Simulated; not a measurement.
**AlAs with two functionals, strain tensor (xx, yy, zz, yz, xz, xy) = (+1.63, +2.45, +0.69, −0.32, +1.10, +1.36) %**

The parent structure is AlAs in the zinc blende structure (space group F-43m, No. 216; a = 5.728 Å). Axes: x, y, z lie along the cube axes.

(Cell as relaxed with PBE.)

Levels (PAW, earlier PAW set): PBE (420 eV, no spin-orbit coupling); PBEsol (420 eV, no spin-orbit coupling).

Each level relaxes its own structure.

```tsv
base	PBE	PBEsol
volume per atom	23.49 Å³	22.84 Å³
lattice parameter a	5.728 Å	5.674 Å
band gap	1.50 eV	1.34 eV
```

The change: the symmetric strain tensor [0.0163 0.0136 0.0110; 0.0136 0.0245 -0.0032; 0.0110 -0.0032 0.0069]; the atoms relax in the strained cell.

| quantity | PBE | PBEsol |
|---|---|---|
| valley order (the lowest conduction-band minima on the path, energy above the VBM, named in the base's zone) | Γ 1.27 eV; X along [001] 1.37 eV; X along [100] 1.45 eV; X along [010] 1.46 eV | ? |
| shift of the gap caused by the change | -0.24 eV | ? |
| shortest interatomic distance | 2.497 Å | ? |

### Question
What does PBEsol give?

### Answer

- valley order (the lowest conduction-band minima on the path, energy above the VBM, named in the base's zone), PBEsol: X along [001] 1.20 eV; X along [100] 1.28 eV; X along [010] 1.29 eV; Γ 1.38 eV
- shift of the gap caused by the change, PBEsol: -0.14 eV
- shortest interatomic distance, PBEsol: 2.475 Å

They order the valleys differently; PBE's shift of the gap caused by the change lies 0.10 eV below PBEsol's; PBE's shortest interatomic distance lies 0.022 Å above PBEsol's (0.9 %). Neither level is exact; PBEsol is the comparison here, not a measurement.

No phonon test of stability was made.
